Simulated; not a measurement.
# zincblende GaN (F-43m) under uniaxial stress along [110]

Cell and atoms are relaxed with PBEsol to each stress (compression positive); bands and masses by PBE with spin-orbit coupling, rigid bands (plane waves, PAW). Strains are changes of length against the unloaded cell.

```yaml
crystal:
  lattice:
    - [0.00000, 2.24906, 2.24906]
    - [2.24906, 0.00000, 2.24906]
    - [2.24906, 2.24906, 0.00000]
  atoms:
    - { symbol: Ga, position: [0.00000, 0.00000, 0.00000] }
    - { symbol: N, position: [0.25000, 0.25000, 0.25000] }
```

```json
[
 {"stress (GPa)": "-20.00", "strain [110] (%)": "8.97", "strain [1−10] (%)": "0.92", "strain [00−1] (%)": "-5.78", "gap (eV)": "1.170", "mean mₑ*": "0.141"},
 {"stress (GPa)": "-12.00", "strain [110] (%)": "4.82", "strain [1−10] (%)": "0.45", "strain [00−1] (%)": "-2.98", "gap (eV)": "1.434", "mean mₑ*": "0.156"},
 {"stress (GPa)": "-4.00", "strain [110] (%)": "1.48", "strain [1−10] (%)": "0.12", "strain [00−1] (%)": "-0.88", "gap (eV)": "1.658", "mean mₑ*": "0.167"},
 {"stress (GPa)": "0", "strain [110] (%)": "0", "strain [1−10] (%)": "0", "strain [00−1] (%)": "0", "gap (eV)": "1.752", "mean mₑ*": "0.171"},
 {"stress (GPa)": "4.00", "strain [110] (%)": "-1.39", "strain [1−10] (%)": "-0.11", "strain [00−1] (%)": "0.80", "gap (eV)": "1.727", "mean mₑ*": "0.174"},
 {"stress (GPa)": "12.00", "strain [110] (%)": "-3.95", "strain [1−10] (%)": "-0.27", "strain [00−1] (%)": "2.22", "gap (eV)": "1.636", "mean mₑ*": "0.178"}
]
```

[110] is the direction of the load. Masses are conductivity masses at 300 K in electron masses, harmonic means over x, y and z.

Problem. From the two loads next to zero, find the Young modulus and the ratio of transverse to axial strain, taking [1−10].

Solution. Between -4.00 and 4.00 GPa the strain along [110] changes by -2.87 % and that along [1−10] by -0.23 %. The modulus is 8.00/0.0287 = 280 GPa and the ratio of the strains 0.08, so Poisson's ratio, its negative, is -0.08 for this direction (PBEsol, atoms relaxed).

Problem. Is the response still linear at the largest tension?

Solution. The modulus predicts 7.18 % at -20.00 GPa; the table has 8.97 %, so the crystal is softer there.

Problem. How fast does the gap move on either side of zero load?

Solution. Under tension, (1.658 − 1.752) eV over -4.00 GPa = 24 meV/GPa, or about -6.4 eV per unit strain; under compression, (1.636 − 1.752) eV over 12.00 GPa = -10 meV/GPa, or about 2.9 eV per unit strain. The two slopes part by 34 meV/GPa; gaps are resolved to about 0.01 eV, which allows 3 meV/GPa, so they differ, even in sign: the gap has a turning point near zero load.

Masses are those of dilute carriers in rigid bands with one relaxation time, without polarons. Third decimals of gaps are kept for the arithmetic. Every relaxation keeps the zincblende phase (space group Imm2 under this load), so a transition, a distortion that breaks the symmetry or fracture can't show.

GaN (F-43m) is not the form stable at room temperature and pressure; it is a metastable, high-pressure, high- or low-temperature or hypothetical form.
